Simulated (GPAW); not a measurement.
Input and output of a zone-centre phonon calculation for NaBr (Fm-3m, 2 atoms in the cell) (GPAW).

Computed with PBE, GPAW PAW datasets PBE (gpaw-data 1.0.1) (plane waves; GPAW).

```xyz
2
Lattice="0.0000 2.9701 2.9701 2.9701 0.0000 2.9701 2.9701 2.9701 0.0000" Properties=species:S:1:pos:R:3 pbc="T T T"
Na     0.0000     0.0000     0.0000
Br     2.9701     2.9701     2.9701
```

Reference input (self-consistent single point, DFT PBE, plane waves, GPAW PAW datasets PBE (gpaw-data 1.0.1)): mode = pw; ecut = 800 eV; xc = PBE; kpts = 5 5 5; mesh shift (steps) = 0 0 0; occupations.name = fermi-dirac; occupations.width = 0.02 eV; nbands = -8; convergence.forces = 0.001 eV/Å; convergence.bands = -6; symmetry.symmorphic = false; symmetry.tolerance = 0.0005. This run's input differs from it in these lines:

```diff
@@ -2,2 +2,3 @@
 from ase.units import GPa
+from ase.vibrations import Vibrations
 from gpaw import GPAW
@@ -15,6 +16,6 @@
             kpts=(5, 5, 5),
-            occupations={'name': 'fermi-dirac', 'width': 0.02},
+            occupations={'name': 'fermi-dirac', 'width': 0.0},
             nbands=-8,
-            convergence={'forces': 0.001, 'bands': -6},
-            symmetry={'symmorphic': False, 'tolerance': 0.0005},
+            convergence={'energy': 7e-09, 'density': 4e-06, 'eigenstates': 7e-13, 'bands': -6},
+            symmetry={'point_group': False},
             maxiter=150,
@@ -32 +33,6 @@
 
+vib = Vibrations(atoms, delta=0.02)
+vib.run()
+vib.summary()
+frequencies = vib.get_frequencies()
+
```

Log, with long lists cut:

```
     iter     time        total  log10-change:
                         energy   eigst   dens
iter:   1 --:--:--    -6.133418   +0.53
iter:   2 --:--:--    -6.126179   -0.30  -1.37
iter:   3 --:--:--    -6.096776   -1.74  -1.39
iter:   4 --:--:--    -6.103860   -3.22  -1.69
iter:   5 --:--:--    -6.106708   -3.48  -1.88
   [... 2 lines left out ...]
iter:   8 --:--:--    -6.106779   -5.63  -3.26
iter:   9 --:--:--    -6.106778   -7.40  -3.80
iter:  10 --:--:--    -6.106774   -6.76  -3.83
iter:  11 --:--:--    -6.106774   -7.46  -4.27
iter:  12 --:--:--    -6.106774c  -7.98  -4.22
iter:  13 --:--:--    -6.106774c  -8.67  -4.44
iter:  14 --:--:--    -6.106774c  -9.87  -4.49
iter:  15 --:--:--    -6.106774c  -8.46  -4.51
iter:  16 --:--:--    -6.106774c  -9.98  -4.70
iter:  17 --:--:--    -6.106774c  -9.36  -4.72
iter:  18 --:--:--    -6.106774c  -9.05  -4.82
iter:  19 --:--:--    -6.106774c -10.50  -4.93
iter:  20 --:--:--    -6.106774c  -8.76  -4.96
iter:  21 --:--:--    -6.106774c -10.02  -5.14
iter:  22 --:--:--    -6.106774c -11.16  -5.56c
iter:  23 --:--:--    -6.106774c -11.57  -5.71c
iter:  24 --:--:--    -6.106774c -10.83  -5.72c
iter:  25 --:--:--    -6.106774c -11.64  -5.72c
iter:  26 --:--:--    -6.106774c -11.28  -5.77c
iter:  27 --:--:--    -6.106774c -12.30c -5.90c
Converged after 27 iterations.

Dipole moment: (0.000000, 0.000000, 0.000000) |e|*Ang

Energy contributions relative to reference atoms: (reference = -75320.858227)

Kinetic:         +9.892011
Potential:       -9.651179
External:        +0.000000
XC:              -6.312921
Entropy (-ST):   +0.000000
Local:           -0.034685
SIC:             +0.000000
--------------------------
Free energy:     -6.106774
Extrapolated:    -6.106774

Showing only first 2 kpts
 Kpt  Band  Eigenvalues  Occupancy
  0     5     -0.16028    2.00000
  0     6     -0.16028    2.00000
  0     7      4.05416    0.00000
  0     8      9.70405    0.00000

  1     5     -0.26279    2.00000
  1     6     -0.26279    2.00000
  1     7      5.19456    0.00000
  1     8      8.89141    0.00000

Fermi level: 1.94694

Gap: 4.214 eV
Transition (v -> c):
   [... lines left out ...]
Atomic positions and initial magnetic moments
Free energy:     -6.106530
Fermi level: 1.94694
Gap: 4.215 eV
Atomic positions and initial magnetic moments
Free energy:     -6.106530
Fermi level: 1.94694
Gap: 4.215 eV
Atomic positions and initial magnetic moments
Free energy:     -6.106530
   [... lines left out ...]
No difference between direct/indirect transitions

Forces in eV/Ang:
  0 Na    0.00000    0.00000    0.02443
  1 Br   -0.00000    0.00000   -0.02442

---------------------
  #    meV     cm^-1
---------------------
  0    0.2i      1.7i
  1    0.2i      1.3i
  2    0.1       0.7
  3   16.9     136.4
  4   16.9     136.4
  5   16.9     136.4
---------------------
Zero-point energy: 0.025 eV
```

The undisplaced cell converged in 27 iterations; each displaced cell has its own cycle. GPAW prints stress with tension positive. 

Summary of the result:
| Property | Value |
|---|---|
| Pressure | 1.05 GPa |
| Zone-centre frequencies (cm⁻¹; negative means imaginary) | -2, -1, 1, 136, 136, 136 |

The three optical modes come out equal because finite displacements in one cell leave out the long-range electric field: 136 cm⁻¹ is the transverse (TO) frequency, and the longitudinal (LO) mode of this ionic crystal lies higher. The three acoustic modes should be zero; their small values, imaginary ones included, are numerical noise and no sign of instability.

The starting cell has typed, rounded lattice constants, without a prior relaxation at this level. Its lattice was rescaled by up to half a per cent. The log's line on a gap gives a spacing of levels on this mesh, which the program prints for metals too.

Cost on one core of a shared machine: roughly 7 min.
